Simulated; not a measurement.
Start from MoTe₂ (space group P6_3/mmc, No. 194; a = 3.4340 Å, c = 13.3294 Å; layered, stacked along the Cartesian z axis). Axes: x lies along a and z along c of the hexagonal cell.

Calculations: PBEsol-D3(BJ) (plane waves to 420 eV, PAW, spin-orbit coupling left out).

Perturbation: the cell is stretched by 2.40 % along z with no lateral relaxation; the atoms relax in the strained cell.

Q: Predict the stress tensor and what it implies for the stiffness.

A: Stress of the strained cell less that of the base (GPa, compression positive):
```
  -0.49    0.00    0.00
   0.00   -0.49    0.00
   0.00    0.00   -2.06
```

Then −Δσ_ii/ε with ε = 0.0240 gives secant stiffness values (nonlinear terms included at this strain): C33 ≈ 86 GPa, C13 ≈ 20 GPa and C23 ≈ 20 GPa.

No phonon test of stability was made.

The program is a code for electronic structure.
